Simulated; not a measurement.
Band offset of KNbO3/NaTaO3 (001) on KNbO3 by the potential line-up, from a (001) superlattice of 4 unit cells of KNbO3 and 4 of NaTaO3 (both in the cubic perovskite type), in-plane lattice that of KNbO3; the first cation plane of NaTaO3 is replaced by that of KNbO3, so both interfaces are alike; the cell holds K5O24Nb4Ta4Na3 (KNbO3 and NaTaO3 held in this type, which need not be the stable form; untilted and non-polar, as the cell's symmetry holds it, where a distortion can lie lower). Offsets are the edge of NaTaO3 less that of KNbO3.

Levels used, each named beside its values: PBE (plane waves to 420 eV, PAW); HSE06 (plane waves to 420 eV, PAW). Geometries and values that name no level are of the first. Spin–orbit coupling is left out; the runs are not spin-polarised; PBE gaps are too small against experiment. Its k-point mesh 6×6×1, Fermi–Dirac width 0.01 eV. HSE06 ran on meshes of its own (5×5×5); its edges and gaps are taken over the mesh and over extra points off it, mostly where PBE has its edges.

```tsv
quantity (eV)	KNbO3	NaTaO3
valence edge over the bulk's mean potential (HSE06)	2.908	2.177
conduction edge over the same (HSE06)	5.668	5.729
```

In the superlattice the mean electrostatic potential energy in NaTaO3 lies +0.733 eV against that in KNbO3 (PBE).

### Question
Work out the offsets.

### Answer
Valence: 2.177 − (2.908) + (+0.733) = 0.00 eV. Conduction: 5.729 − (5.668) + (+0.733) = +0.79 eV.
